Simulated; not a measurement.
**Unnamed-code run on the (001) slab of LaSF (cut from a parent of space group no. 129; 6 atoms in the cell): self-consistent single point**

Computed with LDA (PW92), default PAW files made with PBE (plane waves; the unnamed code).

Input as run:

Unnamed-code input:
```yaml
# LaFS
crystal:
  lattice:
    - [4.02842700, 0.00000000, 0.00000000]
    - [0.00000000, 4.02842700, 0.00000000]
    - [0.00000000, 0.00000000, 18.83190700]
  atoms:
    - { symbol: La, position_ang: [0.00000000, 2.01421350, 7.82230337] }
    - { symbol: La, position_ang: [2.01421350, 0.00000000, 11.00960363] }
    - { symbol: S, position_ang: [2.01421350, 0.00000000, 7.00000815] }
    - { symbol: S, position_ang: [0.00000000, 2.01421350, 11.83189885] }
    - { symbol: F, position_ang: [2.01421350, 2.01421350, 9.41591584] }
    - { symbol: F, position_ang: [0.00000000, 0.00000000, 9.41591584] }
basis:
  ecutwfc: 420.0
kpoints:
  mp_grid: { grid: [6, 6, 1] }
hamiltonian:
  xc: lda
  pseudopotentials: { kind: paw }
scf:
  occupations: { method: fermi_dirac, width: 0.05 }
output:
  forces: true
  eigenvalues: true
  stress: true
```

The program printed (abridged):

```
WARN the atoms were moved onto the symmetric positions of the space group found under crystal.symmetry.tolerance 1.0e-5 (fractional …
WARN dft: RAYON_NUM_THREADS=1 ignored (pool sized by the plan → 1); use --threads N
Pseudopotentials: kind: paw
Pseudopotential: La, paw, valence charge 11
Pseudopotential: S, paw, valence charge 6
Pseudopotential: F, paw, valence charge 7
Crystal: 6 atoms, lattice volume = 305.608 Å³
Basis set: ecut = 420 eV, 5983 PW (Γ)
Bands: 30, of which v1, the nominal top of the filled ones, is band 24 counted from 1 (23 counted from 0)
Symmetry: 16 space group operations
Space group: P4/nmm (ITA 129), of the structure as read, at distance tolerance 6.7e-5 Å
k-points: 10 of 36
PAW frozen core: La, regenerated for the run's functional, and the local potential with it
PAW frozen core: S, regenerated for the run's functional, and the local potential with it
PAW frozen core: F, regenerated for the run's functional, and the local potential with it
Initial density: superposition of atomic densities (neutral atoms: chi_scale 0, normalization atom), corrected by the library's trained network
Initial wavefunctions: pseudopotential atomic-orbital guess
Eigensolver: davidson
Functional: x = slater, c = lda
SCF iter   1: F=—  HF=-15490.868760 eV  |F-HF|=—  |Δ(HF+E_count)|=         —  Δρ=8.23e-3  dr2=1.66e-1  ethr=1.77e-3  ⟨swp⟩=5.0  Hψ=1272  notcnv=0
all-band conjugate gradients solve this SCF's bands
preconditioner: auto → Resta (q_TF=auto, 2.004 Å⁻¹)
SCF iter   2: F=—  HF=-15490.839567 eV  |F-HF|=—  |Δ(HF+E_count)|=   2.92e-2  Δρ=3.56e-3  dr2=2.04e-2  ethr=3.46e-4  ⟨swp⟩=4.9  Hψ=767  notcnv=0  defer=4
SCF iter   3: F=—  HF=-15490.835910 eV  |F-HF|=—  |Δ(HF+E_count)|=   3.66e-3  Δρ=1.19e-3  dr2=3.12e-3  ethr=4.24e-5  ⟨swp⟩=2.3  Hψ=583  notcnv=0  defer=4
SCF iter   4: F=—  HF=-15490.836666 eV  |F-HF|=—  |Δ(HF+E_count)|=   7.55e-4  Δρ=3.64e-4  dr2=5.58e-4  ethr=6.51e-6  ⟨swp⟩=2.0  Hψ=520  notcnv=0  defer=4
SCF iter   5: F=—  HF=-15490.836667 eV  |F-HF|=—  |Δ(HF+E_count)|=   1.32e-6  Δρ=7.25e-5  dr2=2.85e-5  ethr=1.16e-6  ⟨swp⟩=2.4  Hψ=478  notcnv=0  defer=4
SCF iter   6: F=—  HF=-15490.836718 eV  |F-HF|=—  |Δ(HF+E_count)|=   5.08e-5  Δρ=2.64e-5  dr2=3.91e-6  ethr=5.94e-8  ⟨swp⟩=2.5  Hψ=445  notcnv=0  defer=4
SCF iter   7: F=-15490.836720 eV  HF=-15490.836720 eV  |F-HF|=2.23e-8  |Δ(HF+E_count)|=   2.18e-6  Δρ=5.36e-6  dr2=9.18e-8  ethr=2.08e-10  ⟨swp⟩=13.5  Hψ=2132  notcnv=0
SCF 1 converged in 7 iterations: F = -15490.836720 eV  dr2 = 9.18e-8
SCF converged after 7 iterations
Free energy (F): -15490.836720 eV
Harris-Foulkes:  -15490.836720 eV  (|F-HF|=2.23e-8)
Internal energy: -15490.836720 eV  (E = F + TS)
E sigma→0 (E₀):  -15490.836720 eV
Fermi energy:    0.292590 eV
--- Per-component energies (eV) ---
  E_band       = -542.436158
  E_kinetic    = 1002.724980
  E_local      = -20980.908512  (includes V_loc(G=0)·N_el)
  E_nonlocal   = 410.467276
  E_hartree    = 9988.653634
  E_xc         = -624.017177
  E_vxc        = -670.674054  (∫ρ·V_xc dr)
  E_paw        = -12001.895855  (= ΣΔE_a)
  E_vpaw       = -281.356877  (= ΣTr[D̂ρ^β])
  E_aug_tail   = 0.004064  (compensation charges beyond the density's cutoff)
  E_ewald      = 6712.956539
  E_core_change = 1.178331  (= ΣΔE_core)
  E_smearing   = -0.000000  (= −TS)
  E_closure    = 0.000000  (closes the sum)
  Σ components = -15490.836720   (vs F -15490.836720, Δ=0.00e0)
--- Forces (eV/Å), atoms counted from 1 ---
  atom   1  La    -0.00000000     0.00000000     0.62610230
  atom   2  La    -0.00000000     0.00000000    -0.62610230
  atom   3  S      0.00000000     0.00000000    -0.05483743
  atom   4  S      0.00000000     0.00000000     0.05483743
  atom   5  F      0.00000000     0.00000000     0.00000000
  atom   6  F      0.00000000     0.00000000     0.00000000
  max |Σ_I F_I| component: 5.17e-26 eV/Å
--- Stress (GPa, compression-positive) ---
       -3.945537       0.000000       0.000000
        0.000000      -3.945537       0.000000
        0.000000       0.000000      -0.907547
  P = ⅓ Tr σ = -2.9329 GPa (-29.329 kbar)
  The stress holds the Pulay correction. Without it, at fixed plane waves, as pw.x and ABINIT print it: P = -3.0426 GPa
--- Band table (eV; the first three rows and the last of 10) ---
  k-point 0: bands = ["-32.2761", "-32.2013", "-23.8549", "-23.4109", "-15.8924", "-15.7926", "-15.7926", "-15.6520", "-15.6520", "-15.6086", "-11.0709", "-10.9634", "-6.2140", "-6.2140", "-6.0546", "-5.8151", "-5.0079", "-5.0079", "-1.4042", [...]
  k-point 1: bands = ["-32.2602", "-32.1952", "-23.8415", "-23.4590", "-15.9780", "-15.8776", "-15.8142", "-15.7658", "-15.6433", "-15.5421", "-10.8706", "-10.8223", "-6.2060", "-6.1519", "-5.9895", "-5.7782", "-5.1248", "-5.0230", "-1.5823", [...]
  k-point 2: bands = ["-32.2245", "-32.1867", "-23.7950", "-23.5767", "-16.1044", "-16.1022", "-15.8630", "-15.7043", "-15.6461", "-15.6327", "-10.5191", "-10.4897", "-6.1225", "-5.9787", "-5.9134", "-5.6946", "-5.4069", "-5.1568", "-2.2668", [...]
  k-point 9: bands = ["-32.1525", "-32.1525", "-23.7580", "-23.7580", "-16.1072", "-16.1072", "-15.9390", "-15.9390", "-15.7244", "-15.7244", "-10.9643", "-10.9643", "-6.2158", "-6.2158", "-5.4533", "-5.4533", "-4.8683", "-4.8683", "-1.7804", [...]
```

The run converged in 7 iterations.

The starting cell comes from a database of computed structures (which also holds hypothetical and non-ambient phases and stackings), without a prior relaxation at this level. The slab is cut from that crystal, and its faces are unrelaxed. Its lattice was rescaled by up to half a per cent. Spin polarisation is off, though cut faces can carry moments; a gap of a slab can lie between surface states.
